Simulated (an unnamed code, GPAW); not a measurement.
A GPAW input for a self-consistent single point of Al2ZnTe4 (I-4, 7 atoms in the cell) (DFT PBEsol, plane waves, GPAW PAW datasets PBEsol (made by gpaw-setup)):

```python
from ase import Atoms
from ase.units import GPa
from gpaw import GPAW

atoms = Atoms(['Al', 'Al', 'Zn', 'Te', 'Te', 'Te', 'Te'],
              cell=[[-3.060368, 3.060368, 6.039564],
                    [3.060368, -3.060368, 6.039564],
                    [3.060368, 3.060368, -6.039564]],
              scaled_positions=[[0.250000, 0.750000, 0.500000],
                                [0.500000, 0.500000, 0.000000],
                                [0.000000, 0.000000, 0.000000],
                                [0.627310, 0.131880, 0.022990],
                                [0.868120, 0.891110, 0.495430],
                                [0.108890, 0.604320, 0.977010],
                                [0.395680, 0.372690, 0.504570]],
              pbc=True)

calc = GPAW(mode={'name': 'pw', 'ecut': 850},
            xc='PBEsol',
            kpts=(3, 3, 3),
            occupations={'name': 'fixed-uniform'},
            nbands=-6,
            convergence={'density': 1e-05, 'bands': -4},
            symmetry={'symmorphic': False, 'tolerance': 0.0005},
            maxiter=120)

atoms.calc = calc

energy = atoms.get_potential_energy()
print('Energy (eV):', round(energy, 6))
forces = atoms.get_forces()
print('Forces (eV/Ang):')
print(forces.round(5))
stress = atoms.get_stress()
print('Stress (GPa, Voigt):', (stress / GPa).round(4))
```

Problem. Translate this input to the unnamed code.

Solution. One input that does it (others would too):

Unnamed-code input:
```yaml
crystal:
  lattice:
    - [-3.060368, 3.060368, 6.039564]
    - [3.060368, -3.060368, 6.039564]
    - [3.060368, 3.060368, -6.039564]
  atoms:
    - { symbol: Al, position: [0.250000, 0.750000, 0.500000] }
    - { symbol: Al, position: [0.500000, 0.500000, 0.000000] }
    - { symbol: Zn, position: [0.000000, 0.000000, 0.000000] }
    - { symbol: Te, position: [0.627310, 0.131880, 0.022990] }
    - { symbol: Te, position: [0.868120, 0.891110, 0.495430] }
    - { symbol: Te, position: [0.108890, 0.604320, 0.977010] }
    - { symbol: Te, position: [0.395680, 0.372690, 0.504570] }
kpoints:
  mp_grid:
    grid: [3, 3, 3]
hamiltonian:
  xc: pbesol
  pseudopotentials:
    paw: { folder: ./paw }
    kind: paw
scf:
  occupations:
    method: fixed
output:
  forces: true
  eigenvalues: true
  stress: true
```

Basis settings and potentials, where a program has them, do not carry over. This input uses DFT, PBEsol, plane waves, PAW files made with PBE.

The starting cell comes from a database of computed structures (which also holds hypothetical and non-ambient phases and stackings), without a prior relaxation at this level. Its lattice was rescaled by a random factor within 2.5 % of one.
